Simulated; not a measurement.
**WSi2, response to strain**

Consider WSi2 (space group I4/mmm, No. 139; a = 3.2122 Å, c = 7.8065 Å; relaxed with 0.1 eV smearing). Axes: x, y, z lie along a, b, c of the conventional cell.

Strains are applied to the cell and any free atomic positions relax; under biaxial strain the out-of-plane vector relaxes too; under stress the whole cell relaxes.

Method: r2SCAN/PAW, without spin-orbit coupling, earlier PAW set.

Notes on the quantities. pressure: mean of the normal stresses, compression positive.

```json
[
 {"change": "base", "pressure": "0.0 GPa", "volume per atom": "13.42 Å³"},
 {"change": "biaxial strain −4.54 %, plane normal [001], relaxed out of plane", "pressure": "[?]", "volume per atom": "[?]"},
 {"change": "biaxial strain +1.28 %, plane normal [001], relaxed out of plane", "pressure": "-4.3 GPa", "volume per atom": "13.71 Å³"},
 {"change": "isotropic strain −0.86 %", "pressure": "6.4 GPa", "volume per atom": "13.08 Å³"},
 {"change": "isotropic strain +2.03 %", "pressure": "-12.3 GPa", "volume per atom": "14.26 Å³"},
 {"change": "isotropic strain +4.34 %", "pressure": "-22.3 GPa", "volume per atom": "15.25 Å³"},
 {"change": "uniaxial stress, 3 GPa tension along x", "pressure": "–", "volume per atom": "13.49 Å³"},
 {"change": "uniaxial stress, 5 GPa tension along z", "pressure": "–", "volume per atom": "13.51 Å³"},
 {"change": "tensor shear ε_yz = −0.18 %", "pressure": "0.0 GPa", "volume per atom": "13.42 Å³"}
]
```

### Question
What belongs in the blanks?

### Answer

- biaxial strain −4.54 %, plane normal [001], relaxed out of plane, pressure: 19.0 GPa
- biaxial strain −4.54 %, plane normal [001], relaxed out of plane, volume per atom: 12.48 Å³

Beyond what the load breaks, stability against distortions was not tested. All final runs are without spin polarisation.
